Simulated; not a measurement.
Antifluorite Rb₂S, treated with PBEsol (plane waves, PAW).

Settings: plane-wave cutoff 520 eV, 8×8×8 k mesh, Fermi–Dirac smearing 0.01 eV, scalar-relativistic PAW data made under PBE.

Results at a series of volumes:

| V (Å³/atom) | E − E_lowest (meV/atom) |
|---|---|
| 35.393 | 8.34 |
| 36.146 | 3.57 |
| 36.899 | 0.86 |
| 37.652 | 0.00 |
| 38.405 | 0.80 |
| 39.158 | 3.08 |
| 39.911 | 6.70 |

What bulk modulus B0 and pressure derivative B′ does a third-order Birch–Murnaghan fit give?

V0 = 37.652 Å³/atom, B0 = 17.6 GPa, B′ = 4.5 (fit to the energies at full precision).

Computed values are for the static lattice.

Computing time: very roughly 70 core-seconds.
